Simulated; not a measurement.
Abridged output:

```
Relaxation: its limit of steps is 50 (relax.max_steps)
Pseudopotential: Si, paw, valence charge 4
Pseudopotential: W, paw, valence charge 14
Crystal: 3 atoms, lattice volume = 42.050 Å³
Basis set: ecut = 420 eV, 833 PW (Γ), exchange–correlation on 64×64×64 points (8 copies of the dense FFT grid, shifted against one another)
Bands: 15, of which v1, the nominal top of the filled ones, is band 11 counted from 1 (10 counted from 0)
Symmetry: 8 space group operations
k-points: 2197 of 15625
Functional: x = pbe(κ = 0.804, μ = 0.2195149727645171), c = pbe(β = 0.06672455060314922)
SCF iter   1: F=—  HF=-11657.433112 eV  |F-HF|=—  |Δ(HF+E_count)|=         —  Δρ=3.20e-3  dr2=1.54e-3  ethr=1.77e-3  ⟨swp⟩=5.0  Hψ=190241  notcnv=0
SCF iter   2: F=—  HF=-11657.433599 eV  |F-HF|=—  |Δ(HF+E_count)|=   4.86e-4  Δρ=1.83e-3  dr2=5.76e-4  ethr=6.98e-6  ⟨swp⟩=1.2  Hψ=51336  notcnv=0
SCF 1 converged in 7 iterations: F = -11657.433803 eV  dr2 = 3.77e-11
relax step   1: F+E_penalty+E_count = -11657.43380306 eV  Δ(F+E_penalty+E_count) = +0.000e0 eV  max|allowed force component| = 5.863e-2 eV/Å  Δτ_max = 0.0000 Å  (7 SCF iters, accepted)
Crystal: 3 atoms, lattice volume = 42.050 Å³
SCF iter   1: F=—  HF=-11657.433988 eV  |F-HF|=—  |Δ(HF+E_count)|=         —  Δρ=2.10e-4  dr2=3.33e-5  ethr=1.48e-7  ⟨swp⟩=2.0  Hψ=129719  notcnv=0
SCF iter   2: F=—  HF=-11657.433987 eV  |F-HF|=—  |Δ(HF+E_count)|=   8.43e-7  Δρ=1.21e-4  dr2=1.12e-5  ethr=1.48e-7  ⟨swp⟩=1.0  Hψ=32974  notcnv=0
SCF 2 converged in 5 iterations: F = -11657.433984 eV  dr2 = 2.34e-10
relax step   2: F+E_penalty+E_count = -11657.43398366 eV  Δ(F+E_penalty+E_count) = -1.806e-4 eV  max|allowed force component| = 4.717e-3 eV/Å  Δτ_max = 0.0028 Å  (5 SCF iters, accepted)
SCF converged after 5 iterations
Free energy (F): -11657.433984 eV
Internal energy: -11657.422025 eV  (E = F + TS)
E sigma→0 (E₀):  -11657.428004 eV
Entropy (-TS):   -0.011959 eV (-3.986 meV/atom)
Fermi energy:    15.996610 eV
--- Forces (eV/Å), atoms counted from 1 ---
  atom   1  Si     0.00000000     0.00000000    -0.00471718
  atom   2  Si     0.00000000     0.00000000     0.00471718
  atom   3  W      0.00000000     0.00000000     0.00000000
--- Stress (GPa, compression-positive) ---
       -9.598107       0.000000       0.000000
        0.000000      -2.732533       0.000000
        0.000000       0.000000      -2.155910
  P = ⅓ Tr σ = -4.8289 GPa (-48.289 kbar)
--- Relaxed structure (2 steps of the walk, 2 accepted, 0 SCFs on fresh bases) ---
  atoms:
    - { symbol: Si, position: [0.6651189147004648, 0.6651189147004648, 0.0] }
    - { symbol: Si, position: [0.33488108529953525, 0.33488108529953525, 0.0] }
    - { symbol: W, position: [1.8369153224760223e-20, 1.8369153224760223e-20, 0.0] }
```

Problem. What was computed, and what are the main results?

Solution. WSi2, 3 atoms in the cell, with PBE (PAW; 420 eV plane waves; no SOC). The last SCF converged to F = -11657.433984 eV, or -3885.8113 eV per atom, at a pressure of -4.83 GPa. The total energy compares only with runs of the same code, potentials and settings.

The cells carry an imposed strain or load. Stability against distortions was not tested. All final runs are without spin polarisation. The cell was made from WSi$_{2}$ (space group I4/mmm, No. 139) by this change: uniaxial strain ε_xx = +2.50 %.

Keys are those of the program.
